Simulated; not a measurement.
Input and output of a self-consistent single point for NiPt (P4mm, 2 atoms in the cell) (unnamed code).

Computed with PBEsol, default PAW files made with PBE (plane waves; the unnamed code).

```
CELL_PARAMETERS angstrom
      2.69639     0.00000     0.00000
      0.00000     2.69639     0.00000
      0.00000     0.00000     3.56043
ATOMIC_POSITIONS crystal
  Ni 0.50000 0.50000 0.51404
  Pt 0.00000 0.00000 0.00000
```
Moments meant for the start (each program seeds them in its own way; μB, in the order of the atoms Ni Pt): 2.0 1.0.

Reference input (self-consistent single point, DFT, PBEsol, plane waves, default PAW files made with PBE): basis.ecutwfc = 420 eV; kpoints.mp_grid.grid = 12 12 9; hamiltonian.xc = pbesol; hamiltonian.pseudopotentials = {kind: paw} (the program's default PAW files); magnetization.spin_polarized = true; scf.occupations.method = fermi_dirac; scf.occupations.width = 0.1 eV. This run's input differs from it in these lines:

Unnamed-code input:
```diff
@@ -10,3 +10,3 @@
 basis:
-  ecutwfc: 420.0
+  ecutwfc: 230.0
 kpoints:
```

The program printed (abridged):

```
SCF iter   1: F=—  HF=-18181.898685 eV  |F-HF|=—  |Δ(HF+E_count)|=         —  Δρ=1.37e-1 (↑1.37e-1 ↓7.33e-2)  dr2=5.59e0  dr2_m=1.50e0  M=1.414 μB ∫|m|=1.451 μB  β_m=0.30  ethr=3.10e-3  ⟨swp⟩=4.1  Hψ=23660  notcnv=0
Mixer restart at iter 1: flushing history
all-band conjugate gradients solve this SCF's bands
preconditioner: auto → none
   [... lines left out ...]
SCF iter  11: F=—  HF=-18180.133587 eV  |F-HF|=—  |Δ(HF+E_count)|=   9.52e-8  Δρ=9.47e-6 (↑4.64e-6 ↓9.47e-6)  dr2=3.22e-8  dr2_m=2.10e-9  M=0.868 μB ∫|m|=0.939 μB  β_m=0.94  ethr=2.65e-9  ⟨swp⟩=2.0  Hψ=7962  notcnv=0  defer=195
SCF iter  12: F=-18180.133587 eV  HF=-18180.133587 eV  |F-HF|=2.71e-8  |Δ(HF+E_count)|=   3.02e-9  Δρ=8.18e-6 (↑2.88e-6 ↓8.18e-6)  dr2=2.95e-8  dr2_m=1.83e-9  M=0.868 μB ∫|m|=0.939 μB  ethr=8.95e-11  ⟨swp⟩=3.9  Hψ=20485  notcnv=0
SCF 1 converged in 12 iterations: F = -18180.133587 eV  dr2 = 2.95e-8
Magnetization: 0.8681 μB (18.4340 up, 17.5660 down)
Absolute magnetization: 0.9392 μB (∫|ρ↑−ρ↓|, with the PAW one-centre terms)
Spin contamination: 0.0093 ħ² per cell (⟨S²⟩ above its minimum at these occupations)
Per-site moments (μB) at R_I (Å): [(0.6273834651404924, 1.0620495758304365), (0.2688045542550681, 1.0620495758304365)]
Free energy (F): -18180.133587 eV
Internal energy: -18180.022626 eV  (E = F + TS)
E sigma→0 (E₀):  -18180.078106 eV
Entropy (-TS):   -0.110961 eV (-55.481 meV/atom)
Fermi energy:    20.855706 eV
--- Forces (eV/Å), atoms counted from 1 ---
  atom   1  Ni    -0.00000000     0.00000000    -0.27204059
  atom   2  Pt     0.00000000     0.00000000     0.27204774
--- Stress (GPa, compression-positive) ---
        8.686208       0.000000       0.000000
        0.000000       8.686208       0.000000
       -0.000000       0.000000       4.388013
  P = ⅓ Tr σ = 7.2535 GPa (72.535 kbar)
  The stress holds the Pulay correction. Without it, at fixed plane waves, as pw.x and ABINIT print it: P = -310.4518 GPa
```

The run converged in 12 iterations. Against the reference run the free energy goes up by 4.43 eV/atom, the pressure goes from -1.74 to 7.25 GPa, the largest force goes from 0.503 to 0.272 eV/Å and the size of the net moment stays at 0.43 μB/atom.

The starting cell comes from a database of computed structures (which also holds hypothetical and non-ambient phases and stackings), without a prior relaxation at this level. Its lattice was rescaled by up to half a per cent. One atom was moved a little off its site on purpose. With one Ni atom in the cell, all Ni moments are parallel to each other; the smaller Pt moments came out parallel to them. The unnamed code's pressure includes its estimate of the finite-basis (Pulay) stress. Without the estimate this run gives -310.45 GPa. The cutoff lies below the one recommended for these files.
